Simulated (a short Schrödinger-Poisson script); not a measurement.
From a short Schrödinger-Poisson script (our own, NumPy): 1D Poisson equation in equilibrium, electrons quantum, Hartree (BenDaniel-Duke, 12 states a valley, the channel's in-plane mass for all, wave functions ending at the dielectric), parabolic valleys, classical holes, full ionisation, no traps, pinning or gate leakage.

System: MOS inversion layer, ZrO2 on p-type Si(100), at 300 K.

From the gate side: 8.9 nm ZrO2; 1600 nm Si, acceptors 7.1e16 cm⁻³.

Constants are typed, rounded textbook-type inputs, not results; the design itself was drawn at random and stands for no fabricated device. ZrO2: permittivity 25, conduction-band edge (eV) 1.45, gap (eV) 5.7, electron mass (mₑ) 0.3. Si: permittivity 11.7, conduction-band edge (eV) 0, gap (eV) 1.124, Nv at 300 K (cm⁻³) 3.1e19.

Channel valleys (confinement mass, in-plane density-of-states mass, number): Δ2 0.916, 0.19, 2; Δ4 0.19, 0.417, 4. At the gate the conduction-band edge of layer 1 lies 1.86 eV − eVg above the Fermi level of the channel; the field vanishes at the back. Gaps are held at their typed values at every temperature. Mesh 0.03 nm at interfaces.

Problem. Give the sheet density of all electrons at Vg = 0.55 V (cm⁻²); the centroid of the channel electrons at Vg = 1.15 V (nm); the lowest subband against the Fermi level at Vg = 1.15 V (meV).

Solution. sheet density of all electrons at Vg = 0.55 V (cm⁻²): 1.00e12; centroid of the channel electrons at Vg = 1.15 V (nm): 1.92; lowest subband against the Fermi level at Vg = 1.15 V (meV): -20.9.
